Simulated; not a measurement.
```yaml
crystal:
  lattice:
    - [4.82755, 0.00000, 0.00000]
    - [0.00000, 4.82755, 0.00000]
    - [0.00000, 0.00000, 3.23815]
  atoms:
    - { symbol: Sn, position: [0.00000, 0.00000, 0.00000] }
    - { symbol: Sn, position: [0.50000, 0.50000, 0.50000] }
    - { symbol: O, position: [0.30545, 0.30545, 0.00000] }
    - { symbol: O, position: [0.80545, 0.19455, 0.50000] }
    - { symbol: O, position: [0.19455, 0.80545, 0.50000] }
    - { symbol: O, position: [0.69455, 0.69455, 0.00000] }
```

No spin polarisation.

1.51 holes added to each cell, a density of 2.0×10^22 cm⁻³, with a uniform compensating background at fixed cell and a 300 K Fermi–Dirac width.

Level of theory: PBE, no SOC. Settings: 10×10×14 k-points, 0.0259 eV Fermi–Dirac smearing.

### Question
Predict the gap character, Fermi level from band edge and gap between the host's bands.

### Answer
The gap character is direct at Γ, the Fermi level relative to the doped band's edge (positive inside the band; to 0.05 eV) is +0.60 eV and the gap between the host's bands is 1.43 eV.

Carriers are added with a uniform compensating background; total energy and stress of such cells depend on the potential's zero and are not compared; many-body gap narrowing is missing at this level. No phonon test of stability was made. The cell was made from SnO2 in the rutile structure (space group P4_2/mnm, No. 136) by this change: holes 2.0×10^22 cm⁻³.
